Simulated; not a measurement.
The reference is SnTe in the rock salt structure (space group Fm-3m, No. 225; a = 6.3697 Å).

Levels (PAW): r2SCAN (500 eV, spin-orbit coupling left out); HSE06 (420 eV, scalar-relativistic without spin-orbit coupling).

The geometry is relaxed with r2SCAN.

- r2SCAN band gap = 0.13 eV

Q: What does HSE06 give at this geometry for the band gap?

A: The band gap goes up by 0.11 eV (0.13 eV → 0.24 eV).

Single points use the geometry relaxed with r2SCAN. The hybrid gap comes from the SCF mesh plus the semilocal run's edge points and a few special points and is an upper bound. Spin-orbit coupling, missing from the scalar runs, can matter with Te. Stability against distortions was not tested. SnTe is truly a narrow-gap semiconductor, so spin-orbit coupling can change its gap by as much as the functional does.
